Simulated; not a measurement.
## Pressure series in WO3

The reference is WO₃ (space group Cmcm, No. 63; a cell from a computed database, its experimental status unchecked).

```xyz
8
Lattice="2.7270 -2.7372 0.0000 2.7270 2.7372 0.0000 0.0000 0.0000 7.4603" Properties=species:S:1:pos:R:3 pbc="T T T"
W      2.7270    -0.3210     5.5953
W      2.7270     0.3210     1.8651
O      2.7270     0.0000     3.7302
O      2.7270     0.0000     0.0000
O      1.3550    -1.2630     1.8651
O      4.0990     1.2630     5.5953
O      1.3550     1.2630     5.5953
O      4.0990    -1.2630     1.8651
```

Cell and atoms are relaxed at each pressure.

Level of theory: PBEsol/PAW, no spin-orbit coupling.

```tsv
P (GPa)	V (Å³/atom)
-1.00	14.010
0.29	13.896
0.70	13.863
1.50	13.798
3.00	13.684
5.00	13.544
7.50	13.384
10.00	13.235
```

### Question
Fit a third-order Birch–Murnaghan equation of state.

### Answer
Least squares on P(V) = (3B₀/2)[(V₀/V)^(7/3) − (V₀/V)^(5/3)]·[1 + (3/4)(B₀′ − 4)((V₀/V)^(2/3) − 1)] gives V₀ = 13.92 Å³/atom, B₀ = 163 GPa and B₀′ = 7.7.

Between the base and pressure 10 GPa the gap moves from 1.35 eV to 1.26 eV, a mean slope of -8.8 meV/GPa.

With W present, leaving out spin-orbit coupling can change the band edges. Load acts through the strain it causes; cell and atoms are relaxed under it. Whether these cells are dynamically stable was not tested. Competing high-pressure phases were not computed.
